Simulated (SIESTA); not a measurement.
Checking a run of SIESTA on ZrBr (P1, 4 atoms in the cell). The aim is a self-consistent single point with DFT, LDA PW92, numerical atomic orbitals DZP, PseudoDojo LDA standard norm-conserving potentials (rewritten from UPF to PSML).

Cell that was meant: a = 9.5731 Å, b = 9.5731 Å, c = 9.5731 Å, α = 21.09°, β = 21.09°, γ = 21.09°.

Part of the input:

```
XC.authors                   PW92
PAO.BasisSize                DZP
PAO.EnergyShift              0.01 Ry
MeshCutoff                   350 eV
%block kgrid.MonkhorstPack
    5   0   0  0.0
    0   5   0  0.0
```

Log, with long lists cut:

```
reinit: Reading from file input.fdf

reinit: System Name: ZrBr
reinit: System Label: ZrBr

   [... lines left out ...]

outcell: Cell vector modules (Ang)   :    9.573088    9.573088    9.573088
outcell: Cell angles (23,13,12) (deg):     21.0851     21.0851     21.0851
outcell: Cell volume (Ang**3)        :     99.4426
new_DM -- step:     1
Initializing Density Matrix...

Attempting to read DM from file... Failed...
DM filled with atomic data:

InitMesh: MESH = 30 x 30 x 30 = 27000
InitMesh: Mesh cutoff (required, used) =    25.725    28.410 Ry

stepf: Methfessel-Paxton step function
       Using Hermite-Gauss polynomials of order  1
        iscf     Eharris(eV)        E_KS(eV)     FreeEng(eV)     dDmax    Ef(eV) dHmax(eV)
   scf:    1    -3609.495129    -3617.685275    -3617.687011  1.635781 -3.506434  3.188349
   scf:    2    -3618.880774    -3618.996620    -3618.998298  0.119614 -3.205961  3.201619
   scf:    3    -3619.430176    -3619.266964    -3619.268589  0.051500 -3.433189  1.533355
   scf:    4    -3619.445085    -3619.388407    -3619.390174  0.057120 -3.634073  0.563893
   scf:    5    -3619.402768    -3619.402607    -3619.404385  0.013974 -3.645711  0.110377
   scf:    6    -3619.405398    -3619.404679    -3619.406443  0.004543 -3.647278  0.059813
   scf:    7    -3619.404755    -3619.404865    -3619.406622  0.002439 -3.656046  0.025986
   scf:    8    -3619.404927    -3619.404915    -3619.406667  0.000713 -3.652182  0.003400
   scf:    9    -3619.404918    -3619.404916    -3619.406668  0.000062 -3.652343  0.000953
SCF Convergence by DM+H criterion
max |DM_out - DM_in|         :     0.0000617010
max |H_out - H_in|      (eV) :     0.0009527214
SCF cycle converged after 9 iterations

Using DM_out to compute the final energy and forces

siesta: E_KS(eV) =            -3619.4049

siesta: E_KS - E_eggbox =     -3619.4049

siesta: Atomic forces (eV/Ang):
     1   -0.138793    0.055279    0.849577
     2   -0.004982   -0.025446   -1.003543
     3   -0.011785    0.000817   -0.059919
     4    0.157363   -0.031650    0.341842
   Tot    0.001803   -0.001000    0.127957
   Max    1.003543
   Res    0.397725    sqrt( Sum f_i^2 / 3N )
   Max    1.003543    constrained

Stress tensor Voigt[x,y,z,yz,xz,xy] (kbar):       49.58       46.40        8.38        0.25       -5.33        1.57
   [... lines left out ...]
siesta: FreeEng =     -3619.406668
   [... lines left out ...]
siesta:     0.000979    0.028962    0.000158
siesta:    -0.003325    0.000159    0.005228

siesta: Cell volume =         99.442581 Ang**3

siesta: Pressure (static):
siesta:                Solid            Molecule  Units
siesta:          -0.00023647          0.00027271  Ry/Bohr**3
siesta:          -0.02171125          0.02503864  eV/Ang**3
siesta:         -34.78525539         40.11632166  kBar
```

Problem. Can these results be used? Check the input.

Solution. The run is not sound. The fault is an energy in the wrong unit. MeshCutoff is given as 350 eV where 350 Ry was meant. SIESTA takes the unit as written, and 1 Ry is 13.6 eV, so the log shows a required cutoff of only 25.725 Ry and a real-space grid of 30 x 30 x 30. To fix it, write Ry in place of eV. The run converged in 9 iterations without an error; against the sound input the free energy goes down by 18.2 meV/atom, the pressure goes from -4.18 to -3.48 GPa and the largest force goes from 0.490 to 1.004 eV/Å.

An input that runs soundly differs in these lines (not the only fix; some lines may just follow from the change or write a value another way):
```diff
-MeshCutoff                   350 eV
+MeshCutoff                   350 Ry
```

With that input, the run converged in 9 iterations: free energy E − TS -3619.3340 eV; Fermi level (on the code's own zero) -3.64 eV; pressure -4.18 GPa; largest force (vector length) 0.490 eV/Å (DFT, LDA PW92, numerical atomic orbitals DZP, PseudoDojo LDA standard norm-conserving potentials (rewritten from UPF to PSML)).

On the sound input: the starting cell comes from a database of published, mostly measured structures (it also holds non-ambient and calculated ones), without a prior relaxation at this level. Its atoms were displaced at random from the sites of space group no. 166. Values carry the incompleteness of an atom-centred basis. With a pressure of about -4 GPa the cell is away from its equilibrium volume at this level. Without a gap the 5 x 5 x 5 k-mesh is coarse (it stands for a supercell whose shortest vector is 18 Å).
